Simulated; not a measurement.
Take a 16-atom supercell of RbCl in the rock salt structure (space group Fm-3m, No. 225; a = 6.698 Å) at its relaxed geometry as the base.

Computed with DFT with PBE, PAW potentials and a 420 eV plane-wave cutoff, without spin-orbit coupling.

One neutral defect a cell, atoms relaxed at fixed cell.

One change was made to it. Results:

```json
[
 {"quantity": "largest displacement of a host atom from its site in the perfect cell", "base": "–", "after": "1.16 Å"},
 {"quantity": "pressure", "base": "0.0 GPa", "after": "0.1 GPa"}
]
```

Question: What was done to the base?
A) Rb vacancy, symmetric start
B) H on a Rb site
C) Cs on a Rb site
D) Rb on a Cl site (antisite)

Answer: B, H on a Rb site. For comparison, the largest displacement of a host atom from its site in the perfect cell in the other runs: Rb on a Cl site (antisite) gives 0.58 Å; Rb vacancy, symmetric start gives 0.14 Å; Cs on a Rb site gives 0.07 Å.

RbCl itself is a closed-shell non-magnet; other spin states of the vacancy and the antisite were not ruled out. In so small a cell the defect repeats every few ångströms: this is an ordered compound, not a dilute defect. The mesh was chosen for an insulator and is coarse for the gapless case. Defects with a symmetric start kept the site's symmetry and may sit on a saddle; the others started slightly shaken. Seeded moments were not kept for H on a Rb site, Rb on a Cl site (antisite) and Cs on a Rb site.
